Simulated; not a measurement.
## A constructed model of the (0001) surface of hcp Ru, a pseudomorphic layer of Zn in the host's stacking (bottom of the slab: a bare face, its two planes held)

Calculation: PBE (plane waves to 420 eV, PAW).

Model: 7-atom slab, 13.1 Å thick at the start with caps and adatoms (thin: gaps and levels are the slab's own), 16x16x1 mesh, Fermi-Dirac 0.1 eV, dipole correction, 2 atoms held, the rest relaxed; start symmetry kept, larger cells not searched; no spin, no spin-orbit, no U. In PBE it is, or lies within 0.01 eV a 1x1 cell of, the lowest of the 2 structures of its composition computed so far; subsurface sites and larger cells were not tried.

```
Item                                                    Value
-----------------------------  ------------------------------
work function of the top face                         4.51 eV
energy released by relaxation                        0.040 eV
cost                           around 90 core-seconds (rough)
```
